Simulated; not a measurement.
Results of PBEsol (PAW) for TeO2 (Pbca, No. 61).

Numerical settings: plane-wave cutoff 520 eV, 6×6×4 k mesh (along the axes of the cell as run), Fermi–Dirac smearing 0.01 eV, scalar-relativistic PAW data made under PBE.

The cell is scaled about its equilibrium volume:

Shape and atoms are relaxed at each volume.

```
V (Å³/atom)  P (GPa)  direct gap at Γ (eV)
-----------  -------  --------------------
14.563          1.64                 2.019
14.867          0.72                 2.040
15.170          0.00                 2.074
15.474         -0.57                 2.108
15.777         -0.99                 2.148
```

The gap at Γ does not follow one straight line over these volumes.

Note: the bulk modulus comes from volumes at which shape and atoms were relaxed.

Spin–orbit coupling is not included.

The program is a first-principles code.
